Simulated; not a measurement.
## What tensor shear ε_xz = −1.39 % does to LaAlO3

Start from LaAlO3 (space group R-3c, No. 167; a = 5.368 Å, c = 13.110 Å (hexagonal axes)). Axes: x lies along a and z along c of the hexagonal cell.

It is then changed as follows: tensor shear ε_xz = −1.39 % (engineering shear γ = -0.0278); the atoms relax in the strained cell.

Computed with an electronic-structure code, r2SCAN, PAW, cutoff 500 eV, no SOC. k-mesh 8×8×8 (Γ-centred); smearing 0.05 eV (Fermi–Dirac).

The volume per atom hardly moves (10.91 Å³ against 10.90 Å³) and the space group becomes P-1 (No. 2) (base: R-3c (No. 167)). The shortest interatomic distance shrinks by 0.037 bohr (3.596 bohr → 3.559 bohr) and the energy goes up by 2.6 meV/atom. The pressure (mean of the normal stresses, compression positive) goes from zero to 1.4 kbar and the band gap decreases by 0.36 eV, from 4.39 eV to 4.03 eV. The gap character comes out as indirect, T → Γ and the smallest direct gap shrinks by 0.306 eV to 4.14 eV. The valley order (the lowest conduction-band minima on the path, energy above the VBM, named in the base's zone) goes from Γ 4.39 eV to Γ 4.03 eV; F (1/2, 1/2, 0) 5.03 eV; F (0, 1/2, 1/2) 5.06 eV and the stress (xx, yy, zz, yz, xz, xy; compression positive) comes out as (-0.22, -0.47, 1.13, 0.01, 2.92, 0.70) GPa.

No phonon test of stability was made. k-point labels follow each cell's own Brillouin zone.
